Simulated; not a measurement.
A structure of Y2O3 (bixbyite start, 40-atom cell) (held in this type by symmetry, stable or not) off equilibrium:

```xyz
40
Lattice="-5.3039 5.3039 5.3039 5.3039 -5.3039 5.3039 5.3039 5.3039 -5.3039" Properties=species:S:1:pos:R:3 pbc="T T T"
Y      5.3039     2.6519     0.3609
Y      0.0000     2.6519     4.9430
Y      5.3039    -2.6519     4.9430
Y      0.0000     7.9559     0.3609
Y      0.3609     5.3039     2.6519
Y      4.9430     0.0000     2.6519
Y      4.9430     5.3039    -2.6519
Y      0.3609     0.0000     7.9559
Y      2.6520     0.3609     5.3039
Y      2.6519     4.9430     0.0000
Y     -2.6519     4.9430     5.3039
Y      7.9559     0.3609     0.0000
Y      2.6520    -2.6520     2.6520
Y      2.6520     2.6520    -2.6520
Y      2.6520     2.6520     2.6520
Y     -2.6520     2.6520     2.6520
O      4.1372     1.6416     4.0537
O      1.1667     3.6623     1.2502
O      6.4707     3.6623     4.0537
O     -1.1667     1.6416     1.2502
O     -1.1667     3.6624     6.5541
O      6.4707     1.6416    -1.2502
O      1.1668     1.6416     6.5541
O      4.1372     3.6623    -1.2502
O      4.0537     4.1372     1.6416
O      1.2502     1.1667     3.6623
O      4.0537     6.4707     3.6624
O      1.2502    -1.1667     1.6416
O      6.5541    -1.1667     3.6623
O     -1.2502     6.4707     1.6416
O      6.5541     1.1667     1.6416
O     -1.2502     4.1372     3.6623
O      1.6416     4.0537     4.1372
O      3.6623     1.2502     1.1667
O      3.6623     4.0537     6.4707
O      1.6416     1.2502    -1.1667
O      3.6624     6.5541    -1.1667
O      1.6416    -1.2502     6.4707
O      1.6416     6.5541     1.1668
O      3.6624    -1.2502     4.1372
```

Computed with r2SCAN (plane waves to 500 eV, PAW). No spin–orbit coupling. Its k-point mesh 3×3×3, Fermi–Dirac width 0.01 eV.

Task: What forces act on the atoms (eV/Å, in the order given), and what is the pressure?

Result: 
| atom | Fx | Fy | Fz |
|---|---|---|---|
| Y1 | 0.000 | 0.000 | 0.100 |
| Y2 | 0.000 | 0.000 | -0.100 |
| Y3 | 0.000 | 0.000 | -0.100 |
| Y4 | 0.000 | 0.000 | 0.100 |
| Y5 | 0.100 | 0.000 | 0.000 |
| Y6 | -0.100 | 0.000 | 0.000 |
| Y7 | -0.100 | 0.000 | 0.000 |
| Y8 | 0.100 | 0.000 | 0.000 |
| Y9 | 0.000 | 0.100 | 0.000 |
| Y10 | 0.000 | -0.100 | 0.000 |
| Y11 | 0.000 | -0.100 | 0.000 |
| Y12 | 0.000 | 0.100 | 0.000 |
| Y13 | 0.000 | 0.000 | 0.000 |
| Y14 | 0.000 | 0.000 | 0.000 |
| Y15 | 0.000 | 0.000 | 0.000 |
| Y16 | 0.000 | 0.000 | 0.000 |
| O17 | -0.012 | -0.256 | -0.147 |
| O18 | 0.012 | 0.256 | 0.147 |
| O19 | 0.012 | 0.256 | -0.147 |
| O20 | -0.012 | -0.256 | 0.147 |
| O21 | -0.012 | 0.256 | 0.147 |
| O22 | 0.012 | -0.256 | -0.147 |
| O23 | 0.012 | -0.256 | 0.147 |
| O24 | -0.012 | 0.256 | -0.147 |
| O25 | -0.147 | -0.012 | -0.256 |
| O26 | 0.147 | 0.012 | 0.256 |
| O27 | -0.147 | 0.012 | 0.256 |
| O28 | 0.147 | -0.012 | -0.256 |
| O29 | 0.147 | -0.012 | 0.256 |
| O30 | -0.147 | 0.012 | -0.256 |
| O31 | 0.147 | 0.012 | -0.256 |
| O32 | -0.147 | -0.012 | 0.256 |
| O33 | -0.256 | -0.147 | -0.012 |
| O34 | 0.256 | 0.147 | 0.012 |
| O35 | 0.256 | -0.147 | 0.012 |
| O36 | -0.256 | 0.147 | -0.012 |
| O37 | 0.256 | 0.147 | -0.012 |
| O38 | -0.256 | -0.147 | 0.012 |
| O39 | -0.256 | 0.147 | 0.012 |
| O40 | 0.256 | -0.147 | -0.012 |

Pressure: 0.16 GPa.
